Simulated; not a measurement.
Checking a run of the unnamed code on Be₅Au (F-43m, 6 atoms in the cell). The aim is a self-consistent single point with DFT, RPBE, plane waves, default PAW files made with PBE.

Cell that was meant: a = 4.3599 Å, b = 4.3599 Å, c = 4.3599 Å, α = 60.00°, β = 60.00°, γ = 60.00°.

Part of the input:

Unnamed-code input:
```yaml
    - { symbol: Au, position_ang: [0.000000, 0.000000, 0.000000] }
    - { symbol: Be, position_ang: [1.541474, 1.541474, 1.541474] }
basis:
  ecutwfc: 65.0
kpoints:
  mp_grid: { grid: [12, 12, 12] }
hamiltonian:
```

Log, with long lists cut:

```
   [... lines left out ...]
PAW frozen core: Au, regenerated for the run's functional, and the local potential with it
Initial density: superposition of atomic densities (neutral atoms: chi_scale 0, normalization atom), corrected by the library's trained network
Initial wavefunctions: pseudopotential atomic-orbital guess
Eigensolver: davidson
Functional: x = rpbe, c = pbe(β = 0.06672455060314922)
SCF iter   1: F=—  HF=-13360.834220 eV  |F-HF|=—  |Δ(HF+E_count)|=         —  Δρ=8.06e-1  dr2=5.09e2  ethr=1.77e-3  ⟨swp⟩=1.0  Hψ=4985  notcnv=0
all-band conjugate gradients solve this SCF's bands
preconditioner: auto → Kerker (q_TF=auto, 2.426 Å⁻¹)
SCF iter   2: F=—  HF=-13181.522978 eV  |F-HF|=—  |Δ(HF+E_count)|=    1.79e2  S|Δr|=    0.00e0  Δρ=5.43e-1  dr2=2.17e2  ethr=1.77e-3  ⟨swp⟩=3.4  Hψ=4333  notcnv=0  defer=93
   [... lines left out ...]
SCF iter  10: F=—  HF=-13033.937776 eV  |F-HF|=—  |Δ(HF+E_count)|=   9.55e-6  S|Δr|=    0.00e0  Δρ=1.31e-4  dr2=1.65e-5  ethr=4.80e-9  ⟨swp⟩=2.0  Hψ=2116  notcnv=0
SCF iter  11: F=—  HF=-13033.937772 eV  |F-HF|=—  |Δ(HF+E_count)|=   4.60e-6  S|Δr|=    0.00e0  Δρ=5.40e-5  dr2=2.82e-6  ethr=4.80e-9  ⟨swp⟩=2.0  Hψ=2095  notcnv=0
SCF iter  12: F=-13033.937771 eV  HF=-13033.937771 eV  |F-HF|=3.49e-8  |Δ(HF+E_count)|=   9.38e-7  S|Δr|=    0.00e0  Δρ=8.00e-6  dr2=6.21e-8  ethr=3.45e-10  ⟨swp⟩=3.0  Hψ=5553  notcnv=0
SCF 1 converged in 12 iterations: F = -13033.937771 eV  dr2 = 6.21e-8
Stability not checked (fill_not_monotonic)
Free energy (F): -13033.937771 eV
Internal energy: -13033.935597 eV  (E = F + TS)
E sigma→0 (E₀):  -13033.937046 eV
Entropy (-TS):   -0.002174 eV (-0.362 meV/atom)
Fermi energy:    18.103268 eV
--- Forces (eV/Å), atoms counted from 1 ---
  atom   1  Be     0.30211515     0.30211515     0.30211515
  atom   2  Be     0.30211515    -0.30211515    -0.30211515
  atom   3  Be    -0.30211515    -0.30211515     0.30211515
   [... lines left out ...]
  atom   6  Be    -0.00000000    -0.00000000    -0.00000000
--- Stress (GPa, compression-positive) ---
      -23.897394      -0.000000      -0.000000
       -0.000000     -23.897394       0.000000
       -0.000000       0.000000     -23.897394
  P = ⅓ Tr σ = -23.8974 GPa (-238.974 kbar)
  The stress holds the Pulay correction. Without it, at fixed plane waves, as pw.x and ABINIT print it: P = -1793.0502 GPa
```

Question: Is this run sound? If not, what is wrong?

Answer: The run is not sound. The fault is a basis or grid far too coarse for these potentials. Far below the cutoff that the potentials were made for, the basis cannot represent the orbitals near the nuclei, and energies, forces and above all the stress go wrong. To fix it, restore the cutoff that the potentials need and check convergence. The run converged in 12 iterations without an error; against the sound input the free energy rises by 99.7 eV/atom, the pressure goes from -0.44 to -23.90 GPa and the largest force goes from 0.069 to 0.523 eV/Å. At a fixed set of plane waves, without the program's Pulay estimate, the pressure is -1793.05 GPa against -0.50 GPa.

An input that runs soundly differs in these lines (not the only fix; some lines may just follow from the change or write a value another way):
```diff
-  ecutwfc: 65.0
+  ecutwfc: 420.0
```

With that input, the run converged in 5 iterations: free energy E − TS (on the zero of these files) -13632.3777 eV; Fermi level (on the code's own zero) 12.26 eV; pressure -0.44 GPa; largest force (vector length) 0.069 eV/Å (DFT, RPBE, plane waves, default PAW files made with PBE).

On the sound input: the starting cell comes from a database of published, mostly measured structures (it also holds non-ambient and calculated ones), without a prior relaxation at this level. Its lattice was rescaled by a random factor within 2.5 % of one. The unnamed code's pressure includes its estimate of the finite-basis (Pulay) stress.
